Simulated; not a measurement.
## GaAs: response to strain

Take GaAs in the zinc blende structure (space group F-43m, No. 216) as the base.

```yaml
crystal:
  lattice:
    - [0.00000, 2.87279, 2.87279]
    - [2.87279, 0.00000, 2.87279]
    - [2.87279, 2.87279, 0.00000]
  atoms:
    - { symbol: Ga, position: [0.00000, 0.00000, 0.00000] }
    - { symbol: As, position: [0.25000, 0.25000, 0.25000] }
```

Cartesian axes are those of the cell as printed.

Strains are applied to the cell and any free atomic positions relax; under biaxial strain the out-of-plane vector relaxes too.

Calculations: PBE (plane waves to 420 eV, PAW, scalar-relativistic without spin-orbit coupling).

| biaxial strain, plane normal [111], relaxed out of plane (%) | out-of-plane strain (%) |
|---|---|
| 0 | 0.00 |
| 0.83 | -0.33 |
| 1.67 | ? |
| 2.08 | -0.82 |
| 2.5 | -0.98 |

Problem. Fit ε⊥ = −νε + γε² (strains in %) to the rows shown and predict the withheld row.

Solution. Least squares on the printed values gives ν = 0.40 (the biaxial Poisson response) and γ = 0.004 (largest residual 0.00 %); this predicts -0.66 %, and the run gives -0.67 %, in agreement.

No phonon test of stability was made.

The program is a code for electronic structure.
